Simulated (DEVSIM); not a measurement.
Structure: abrupt In0.49Ga0.51P p-n junction, at 300 K.

Layer 1 from the left is In0.49Ga0.51P, thickness (μm) 0.370, Na (cm⁻³) 2.7e15, τn (s) 9.9e-12, τp (s) 3.3e-10. Layer 2 from the left is In0.49Ga0.51P, thickness (μm) 0.470, Nd (cm⁻³) 1.7e15, τn (s) 3.3e-10, τp (s) 3.3e-10.

Left contact: ohmic. Right contact: ohmic. Voltage is applied to the left contact. Recombination: SRH at mid-gap, radiative. Mobility is μmin + (μ − μmin)/(1 + (N/Nref)^α).

The device is made up for the run: typed textbook-type constants, with dimensions and the other settings drawn at random. Values at 300 K.

In0.49Ga0.51P: gap (eV) 1.89, affinity (eV) 4, permittivity 11.8, Nc (cm⁻³) 9e17, Nv (cm⁻³) 1.3e19, μn (cm²/Vs) 1500, μp (cm²/Vs) 80, μn,min 400, μp,min 15, Nref,n 2e16, Nref,p 1.5e17, αn 0.7, αp 0.8, B (cm³/s) 1e-10.

Model (solved in DEVSIM): 1D drift-diffusion, Boltzmann statistics, complete ionisation; no tunnelling, impact ionisation, image-force lowering or self-heating.

### Question
What does the simulation give for the potential step across the device at zero bias, the largest field in the device at zero bias, the dark forward voltage at 100 A/cm², the dark forward voltage at 1 A/cm²?

### Answer
potential step across the device at zero bias 1.509 V; largest field in the device at zero bias 25000 V/cm; dark forward voltage at 100 A/cm² 1.505 V; dark forward voltage at 1 A/cm² 1.311 V.
